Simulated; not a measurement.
Start of a relaxation of Ga(P,As) alloy cell Ga2AsP (wurtzite start), prepared with a machine-learned potential:

```
CELL_PARAMETERS angstrom
      7.92431    -0.00049    -0.00013
     -0.00043     6.86190     0.00002
     -0.00011     0.00002     6.52381
ATOMIC_POSITIONS crystal
  Ga 0.99014 0.32759 0.01176
  Ga 0.50968 0.32695 0.99567
  Ga 0.24932 0.83180 0.01476
  Ga 0.75086 0.84645 0.01188
  Ga 0.23982 0.16111 0.49153
  Ga 0.75980 0.16037 0.50716
  Ga 0.50076 0.68059 0.49156
  Ga 0.99938 0.66416 0.48893
  P  0.99740 0.33276 0.37486
  As 0.50222 0.33220 0.37539
  P  0.24750 0.83272 0.37563
  P  0.75277 0.83656 0.37524
  As 0.24778 0.16617 0.87399
  P  0.75270 0.16500 0.87365
  As 0.50187 0.66952 0.87350
  As 0.99800 0.66607 0.87248
```

These are PBE (plane waves to 420 eV, PAW) values and carry that method's errors. Spin–orbit coupling is left out. Its k-point mesh 3×4×4, Fermi–Dirac width 0.01 eV.

Held fixed: nothing of the cell; free forces relaxed under 0.03 eV/Å.

What does it relax into, and how much energy is released?

The energy falls by 0.053 eV, and the end has space group P1.

```
CELL_PARAMETERS angstrom
      7.93128    -0.00017     0.00008
     -0.00014     6.85929     0.00000
      0.00007     0.00000     6.53135
ATOMIC_POSITIONS crystal
  Ga 0.99340 0.32969 0.00827
  Ga 0.50697 0.32966 0.99472
  Ga 0.24939 0.83073 0.00852
  Ga 0.75084 0.84334 0.00810
  Ga 0.24313 0.16281 0.49375
  Ga 0.75644 0.16297 0.50697
  Ga 0.50054 0.67672 0.49437
  Ga 0.99927 0.66397 0.49397
  P  0.99770 0.33194 0.37564
  As 0.50186 0.33239 0.37467
  P  0.24732 0.83227 0.37478
  P  0.75257 0.83616 0.37570
  As 0.24803 0.16589 0.87397
  P  0.75240 0.16585 0.87523
  As 0.50278 0.66978 0.87421
  As 0.99736 0.66584 0.87512
```
